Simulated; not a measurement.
Surface: alpha-Al2O3(0001), fully hydroxylated, (sqrt3 x sqrt3)R30 cell, 3 oxygen layers, lowest OH layer fixed; cell 8.3 x 8.3 Å at 120°; about 4 Å thick over the host's atoms, 18 atoms held. All values below come from PBE-D3(BJ) (plane waves to 420 eV, PAW). Sampling: 1x1x1 k points. The slab states were run without spin polarisation. A thicker slab, a larger cell or a denser mesh can move such energies by a tenth of an eV or more. No zero-point or entropy terms are included. Each state was relaxed from one prepared geometry.

One TMG a cell is brought to alpha-Al2O3(0001). Relaxed result near the molecule:

```csv
atom,x (Å),y (Å),z (Å)
O(1),-1.678,2.825,6.189
O(2),-4.089,-1.306,6.183
O(3),-3.902,4.159,6.127
O(4),-6.305,0.023,6.121
O(5),-1.557,0.040,6.134
O(7),-3.979,1.327,6.312
O(8),-6.477,2.792,6.220
H(48),-6.274,5.058,7.086
H(50),-3.114,-1.312,6.234
H(51),-3.677,4.211,7.066
H(52),-5.997,0.093,7.040
H(53),-1.446,0.197,7.084
H(54),-1.489,4.828,7.003
H(55),-4.438,2.194,6.217
H(56),-6.920,2.851,7.077
Ga(a0),-3.947,1.159,8.499
C(a1),-2.264,0.210,9.032
H(a2),-1.345,0.782,8.820
H(a3),-2.300,0.116,10.128
H(a4),-2.181,-0.810,8.634
C(a5),-5.598,0.153,9.050
H(a6),-5.661,-0.875,8.669
H(a7),-5.490,0.068,10.143
H(a8),-6.560,0.658,8.886
C(a9),-3.980,3.089,9.031
H(a10),-4.051,3.138,10.128
H(a11),-3.050,3.611,8.759
H(a12),-4.842,3.646,8.639
```

Question: What is the energy change on arrival against the free TMG and the slab before, and how much of it is dispersion?

Answer: -1.05 eV (negative: bound); the D3 term gives -0.74 eV of it. Bonds to the surface: O(7)-Ga(a0) 2.19 Å. The molecule stays intact on arrival: Ga keeps its three methyl groups and binds to the oxygen of a surface OH group, which keeps its hydrogen.

Here TMG is trimethylgallium.
